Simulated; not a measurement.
We look at the energy of one form of AlNi over another. The value is E(A) − E(B), in meV per atom.

A: AlNi (Fd-3m), 4 atoms in the cell; this is a structure built by hand that this text hasn't matched to a measured one; spin state with PBE: no moments, k-point mesh 14×14×14 on the run's own vectors.
```
AlNi
1.0
    0.00000     2.92385     2.92385
    2.92385     0.00000     2.92385
    2.92385     2.92385     0.00000
Ni Al
2 2
Direct
  0.75000   0.75000   0.75000
  0.50000   0.50000   0.50000
  0.25000   0.25000   0.25000
  0.00000   0.00000   0.00000
```

B: AlNi (CsCl type, Pm-3m), 2 atoms in the cell; spin state with PBE: no moments, k-point mesh 16×16×16 on the run's own vectors.
```xyz
2
Lattice="2.8931 0.0000 0.0000 0.0000 2.8931 0.0000 0.0000 0.0000 2.8931" Properties=species:S:1:pos:R:3 pbc="T T T"
Ni     0.0000     0.0000     0.0000
Al     1.4465     1.4465     1.4465
```

Computed with an electronic-structure code (plane waves, PAW), its PAW set soft_1, cutoff 500 eV. The structures are at rest with PBE; other levels are single points on them. Neutral cells; Fermi-Dirac smearing of at most 0.10 eV in the solids, energies taken to zero width. The lattices are those relaxed with PBE, so at other levels the solids can be strained. A dispersion term (D3(BJ), or D4 for r2SCAN) was computed beside these levels and is taken off wherever the name lacks it. No zero-point or thermal terms. No phonons were computed, so the higher form may be unstable once its symmetry is let go.

Predict the value from r2SCAN.

338 meV/atom for A less B, so AlNi (CsCl type, Pm-3m) (B) lies lower.

The program is a first-principles code.
